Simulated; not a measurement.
## WS2: uniaxial stress, 5 GPa compression along x

Base system: WS2 in the 2H-MoS2 type structure (space group P6_3/mmc, No. 194; a = 3.1543 Å, c = 12.1409 Å; layered, stacked along the Cartesian z axis). Axes: x lies along a and z along c of the hexagonal cell.

The change: uniaxial stress, 5 GPa compression along x; all other stress components relax to zero.

Level of theory: PBE-D3(BJ)/PAW, scalar-relativistic without spin-orbit coupling, earlier PAW set. Settings: 12×12×3 k-points, 0.05 eV Fermi–Dirac smearing.

| quantity | base | changed | shift |
|---|---|---|---|
| volume per atom | 17.44 Å³ | 17.21 Å³ | -0.23 Å³ |
| space group | P6_3/mmc (No. 194) | Cmcm (No. 63) | – |
| shortest interatomic distance | 240.8 pm | 239.8 pm | -1.0 pm |
| energy relative to the base (free energy F) | 0 meV/atom | +5.1 meV/atom | +5.1 meV/atom |
| band gap | 0.88 eV | 0.89 eV | +0.01 eV |
| gap character | – | indirect, Γ → Σ₀–Γ (44 % along) | – |
| electron mass | – | 0.48 mₑ along x, 0.52 mₑ along y, 0.45 mₑ along z (off the special points) | – |
| hole mass | 0.89 mₑ along c, 0.56 mₑ across (at Γ) | 0.69 mₑ along x, 0.53 mₑ along y, 0.83 mₑ along z (at Γ) | – |
| valence-band top at Γ (three highest levels, from the VBM) | 0.00, -1.30, -1.42 eV | 0.00, -1.36, -1.43 eV | – |
| strain response (xx, yy, zz) | – | (−1.92, +0.38, +0.24) % | – |
| secant Young's modulus along x | – | 260 GPa | – |
| mean lateral Poisson ratio | – | 0.16 | – |

Final structure:

```
CELL_PARAMETERS angstrom
      3.09373     0.00000     0.00000
     -1.54687     2.74203     0.00000
      0.00000     0.00000    12.16965
ATOMIC_POSITIONS crystal
  W  0.33297 0.66593 0.25000
  W  0.66703 0.33407 0.75000
  S  0.33510 0.67020 0.61989
  S  0.66490 0.32980 0.11989
  S  0.66490 0.32980 0.38011
  S  0.33510 0.67020 0.88011
```

Spin-orbit coupling, missing from the scalar runs, can matter with W. Masses are band curvatures over ±0.01 Å⁻¹ around the edge. Beyond what the load breaks, stability against distortions was not tested. k-point labels follow each cell's own Brillouin zone.
